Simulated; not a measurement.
The Bader charge of Sn in a series of structures.

Cell A: a slab of Al (fcc, Fm-3m) cut along (111), 37 atoms, hexagonal cell of 8.57 Å (63.6 Å²), symmetry P3m1, 9.2 Å thick under 16 Å of vacuum, in-plane vectors held at the crystal's; planes from bottom to top: Al9 × 4 | Sn, its two faces unlike (dipole correction applied); added, foreign or displaced atoms, above the top plane: Sn bound to 3 Al at 2.77 Å; spin state with PBE: run without spin, k-point mesh 5×5×1.
```xyz
37
Lattice="8.5725 0.0000 0.0000 4.2862 7.4240 0.0000 0.0000 0.0000 25.2445" Properties=species:S:1:pos:R:3 pbc="T T T"
Al    -0.0061    -0.0035     7.9968
Al     2.8636    -0.0035     7.9968
Al     5.7150    -0.0014     8.0012
Al     1.4287     2.4817     7.9968
Al     4.3004     2.4828     8.0044
Al     7.1296     2.4828     8.0044
Al     2.8563     4.9500     8.0012
Al     5.7150     4.9330     8.0044
Al     8.5737     4.9500     8.0012
Al     1.4287     0.8249    10.3294
Al     4.2886     0.8315    10.3546
Al     7.1414     0.8315    10.3546
Al     2.8643     3.2983    10.3546
Al     5.7150     3.2996    10.3795
Al     8.5656     3.2983    10.3546
Al     4.2908     5.7689    10.3546
Al     7.1392     5.7689    10.3546
Al    10.0012     5.7742    10.3332
Al     8.5782     1.6465    12.6314
Al     2.8518     1.6465    12.6314
Al     5.7150     1.6471    12.7024
Al    10.0012     4.1248    12.6206
Al     4.2839     4.1258    12.7024
Al     7.1460     4.1258    12.7024
Al    11.4297     6.5989    12.6206
Al     5.7150     6.6057    12.6314
Al     8.5728     6.5989    12.6206
Al    -0.0095    -0.0055    14.9440
Al     2.8670    -0.0055    14.9440
Al     5.7150    -0.0100    14.9845
Al     1.4287     2.4857    14.9440
Al     4.2072     2.4290    15.0643
Al     7.2228     2.4290    15.0643
Al     2.8488     4.9543    14.9845
Al     5.7150     5.0406    15.0643
Al     8.5811     4.9543    14.9845
Sn     5.7150     3.2996    17.2156
```

Cell B: a slab of Al (fcc, Fm-3m) cut along (111), 37 atoms, hexagonal cell of 8.57 Å (63.6 Å²), symmetry Cm, 9.1 Å thick under 16 Å of vacuum, in-plane vectors held at the crystal's; planes from bottom to top: Al9 × 3 | Al8 | Sn | Al, its two faces unlike (dipole correction applied); Sn in the place of one Al of the top full plane, raised above that plane; beside it an added Al atom, bound to 3 Al of the plane at 2.67–2.74 Å; spin state with PBE: run without spin, k-point mesh 5×5×1.
```
CELL_PARAMETERS angstrom
      8.57249     0.00000     0.00000
      4.28625     7.42399     0.00000
      0.00000     0.00000    25.09480
ATOMIC_POSITIONS crystal
  Al 0.99737 0.99737 0.32074
  Al 0.33197 0.99886 0.31777
  Al 0.66311 0.99826 0.31826
  Al 0.99886 0.33197 0.31777
  Al 0.33182 0.33182 0.31610
  Al 0.66177 0.33372 0.31791
  Al 0.99826 0.66311 0.31826
  Al 0.33372 0.66177 0.31791
  Al 0.66422 0.66422 0.31893
  Al 0.10955 0.10955 0.41146
  Al 0.44126 0.10942 0.41104
  Al 0.77245 0.11018 0.41244
  Al 0.10942 0.44126 0.41104
  Al 0.44196 0.44196 0.41136
  Al 0.77357 0.44320 0.41191
  Al 0.11018 0.77245 0.41244
  Al 0.44320 0.77357 0.41191
  Al 0.77480 0.77480 0.41202
  Al 0.88825 0.21977 0.50240
  Al 0.22191 0.22191 0.50381
  Al 0.54718 0.22171 0.50465
  Al 0.88749 0.55056 0.50447
  Al 0.22171 0.54718 0.50465
  Al 0.55277 0.55277 0.50423
  Al 0.88503 0.88503 0.50250
  Al 0.21977 0.88825 0.50240
  Al 0.55056 0.88749 0.50447
  Al 0.99586 0.99586 0.59413
  Al 0.32769 0.00429 0.59585
  Al 0.66358 0.99461 0.59648
  Al 0.00429 0.32769 0.59585
  Sn 0.33829 0.33829 0.64066
  Al 0.67688 0.31498 0.59449
  Al 0.99461 0.66358 0.59648
  Al 0.31498 0.67688 0.59449
  Al 0.66316 0.66316 0.60070
  Al 0.53293 0.53293 0.67817
```

Computed with an electronic-structure code (plane waves, PAW), the program's default PAW set, cutoff 420 eV. The structures are at rest with PBE, within the held lattices. Neutral cells; Fermi-Dirac smearing of at most 0.10 eV in the solids, energies taken to zero width. Larger cells are relaxed from a start prepared with the learned potential CHGNet, on a coarser mesh till forces fall under 0.03 eV/Å, which some starts already meet. No structure search was made; lower ones may exist. The runs are scalar-relativistic, without spin-orbit coupling. No correction for cell size. A dispersion term ran beside these levels; it doesn't touch the electrons. Electrons of density maxima off the nuclei are shared among the atoms. Mean over the atoms, with the range where they differ; positive means electrons lost.

Task: What does PBE give for the Bader charge of Sn of each cell (e)?

Result: 
| system | PBE |
|---|---|
| A | -0.39 |
| B | -0.21 |

With PBE the value of B exceeds that of A by 0.18 e.

The program is a first-principles code.
